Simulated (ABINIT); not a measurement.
**Short convergence ladders for ZrC (I4mm, 2 atoms in the cell)**

```
CELL_PARAMETERS angstrom
      0.00000     2.35705     2.35705
      2.35705     0.00000     2.35705
      2.35705     2.35705     0.00000
ATOMIC_POSITIONS crystal
  Zr 0.01061 0.01061 0.98939
  C  0.50000 0.50000 0.50000
```

Base method: PBE, PAW (JTH v2.0 PBE PAW) (plane waves; ABINIT).

Base settings: pseudos = [Zr.GGA_PBE-JTH.xml, C.GGA_PBE-JTH.xml]; ecut = 21 Ha; pawecutdg = 42 Ha; occopt = 3; tsmear = 0.00367493 Ha; ngkpt = 6 6 6; nshiftk = 1; shiftk = 0 0 0; potentials = JTH v2.0 PBE PAW; nband = 13.

The count of work is k-points × plane waves × bands × iterations; it is no time. Core times come from one kind of shared machine, to one figure; runs under 30 s give none.

**The k-point mesh**

Only quantities that move along the ladder and can be compared are tabulated.

These are the values that this program gave, and no reference: the one-centre exchange-correlation terms come from a truncated expansion.

| ngkpt | free energy less the last step's (meV/atom) | pressure (GPa) | largest difference of a force vector from the last step's (eV/Å) | count of work / last | core time / last (rough) |
|---|---|---|---|---|---|
| 2 2 2 | 583.34 | 6.44 | 0.240 | 0.011 | – |
| 3 3 3 | 84.24 | -0.17 | 0.066 | 0.024 | – |
| 4 4 4 | 21.45 | -1.28 | 0.002 | 0.057 | – |
| 6 6 6 | 3.97 | -0.72 | 0.033 | 0.12 | – |
| 7 7 7 | 1.87 | -0.79 | 0.005 | 0.16 | – |
| 9 9 9 | 1.15 | -0.80 | 0.001 | 0.30 | 0.3 |
| 11 11 11 | 0.46 | -0.77 | 0.006 | 0.51 | 0.5 |
| 14 14 14 | 0.00 | -0.80 | 0.000 | 1.0 | 1 |

Coarsest ngkpt that holds the free energy within 5 meV/atom of the last step, with all finer ones: 6 6 6, at 0.12 of the last step's count of work; the step before is off by 21 meV/atom.

Coarsest ngkpt that holds the pressure within 0.1 GPa of the last step, with all finer ones: 6 6 6, at 0.12 of the last step's count of work; the step before is off by 0.48 GPa.

Coarsest ngkpt that holds the forces within 0.02 eV/Å of the last step, with all finer ones: 7 7 7, at 0.16 of the last step's count of work; the step before is off by 0.033 eV/Å.

**The k-point mesh at a smearing width of 0.05 eV**

In this ladder: tsmear = 0.00183747 Ha.

The second cell is the first with its lattice scaled by 0.98.

Only quantities that move along the ladder and can be compared are tabulated.

These are the values that this program gave, and no reference: the one-centre exchange-correlation terms come from a truncated expansion.

| ngkpt | free energy less the last step's (meV/atom) | energy of the compressed cell less the first (meV/atom) | pressure (GPa) | largest difference of a force vector from the last step's (eV/Å) | count of work / last | core time / last (rough) |
|---|---|---|---|---|---|---|
| 4 4 4 | 23.62 | 27.72 | -1.52 | 0.061 | 0.015 | – |
| 6 6 6 | 4.26 | 31.89 | -0.77 | 0.042 | 0.034 | – |
| 9 9 9 | 1.35 | 31.39 | -0.85 | 0.007 | 0.078 | 0.09 |
| 13 13 13 | 0.01 | 31.72 | -0.80 | 0.001 | 0.21 | 0.2 |
| 16 16 16 | 0.20 | 31.58 | -0.82 | 0.004 | 0.37 | 0.4 |
| 23 23 23 | 0.00 | 31.62 | -0.81 | 0.000 | 1.0 | 1 |

Coarsest ngkpt that holds the pressure within 0.1 GPa of the last step, with all finer ones: 6 6 6, at 0.034 of the last step's count of work; the step before is off by 0.71 GPa.

Coarsest ngkpt that holds the forces within 0.02 eV/Å of the last step, with all finer ones: 9 9 9, at 0.078 of the last step's count of work and about 0.09 of the last step's time; the step before is off by 0.042 eV/Å.

Coarsest ngkpt that holds the free energy within 5 meV/atom of the last step, with all finer ones: 6 6 6, at 0.034 of the last step's count of work; the step before is off by 24 meV/atom.

The energy difference between the two cells stays within 1 meV/atom of the last step's from 6 6 6 on, the total only from 13 13 13 on: much of the error is common to both cells and cancels.

**The width of Gaussian smearing**

In this ladder: occopt = 7; ngkpt = 10 10 10.

Narrow widths need finer meshes than wide ones, so the last steps can hold mesh noise.

Only quantities that move along the ladder and can be compared are tabulated; pressure and forces are left out, as mesh noise rules them at narrow widths.

These are the values that this program gave, and no reference: the one-centre exchange-correlation terms come from a truncated expansion.

```tsv
tsmear	free energy less the last step's (meV/atom)
0.0367493 Ha	-47.81
0.0183747 Ha	-10.49
0.0110248 Ha	-3.49
0.00367493 Ha	0.00
```

Widest tsmear that holds the free energy within 5 meV/atom: not settled: the last two steps still differ by 3.5 meV/atom, over half the tolerance, so the ladder does not show it.

On the base run: the starting cell has typed, rounded lattice constants, without a prior relaxation at this level. Its lattice was rescaled by up to half a per cent. One atom was moved a little off its site on purpose.

Left out of this page: 2 runs of the series with a known weakness of the program.
